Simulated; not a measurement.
Start of a relaxation of CuGa(Se,Te)2 alloy cell Cu2Ga2Se3Te (chalcopyrite start), prepared with a machine-learned potential:

```xyz
16
Lattice="5.7739 0.0000 -0.0015 0.0000 5.7730 0.0016 -0.0029 0.0032 11.4717" Properties=species:S:1:pos:R:3 pbc="T T T"
Cu     0.1231    -0.0022     0.0004
Cu     2.8949     2.8858     5.7360
Cu     0.0535     2.8279     2.9763
Cu     2.8297    -0.0571     8.4942
Ga    -0.0124     0.0028     5.7349
Ga     2.7602     2.8830     0.0003
Ga     2.8390     0.0634     2.9904
Ga     0.0542     2.9438     8.4823
Se     1.5051     1.4398     7.0964
Te     4.3929     4.3310     1.4895
Te     4.3300     1.3747     9.9811
Se     1.4355     4.2815     4.3747
Se     1.3660     1.4390     1.5027
Se     4.2749     4.3380     7.0962
Se     4.3377     1.5123     4.3768
Se     1.4393     4.3970     9.9706
```

Calculation: PBE (plane waves to 420 eV, PAW). No spin–orbit coupling. Its k-point mesh 4×4×2, Fermi–Dirac width 0.01 eV.

Held fixed: nothing of the cell; free forces relaxed under 0.03 eV/Å.

Q: What does it relax into, and how much energy is released?

A: The energy falls by 0.031 eV, and the end has space group P1.

```xyz
16
Lattice="5.7815 0.0000 -0.0096 0.0000 5.7859 0.0087 -0.0191 0.0173 11.4758" Properties=species:S:1:pos:R:3 pbc="T T T"
Cu     0.1544    -0.0140     0.0000
Cu     2.8684     2.9196     5.7372
Cu     0.0708     2.8404     3.0090
Cu     2.8004    -0.0730     8.4671
Ga    -0.0345     0.0333     5.7381
Ga     2.7882     2.8809    -0.0011
Ga     2.8526     0.0832     2.9542
Ga     0.0080     2.9497     8.5212
Se     1.4572     1.4686     7.1193
Te     4.4093     4.3370     1.4888
Te     4.3083     1.3454     9.9861
Se     1.4376     4.3639     4.3637
Se     1.3864     1.4583     1.4918
Se     4.3006     4.3512     7.1086
Se     4.3186     1.5185     4.3576
Se     1.4285     4.3737     9.9834
```
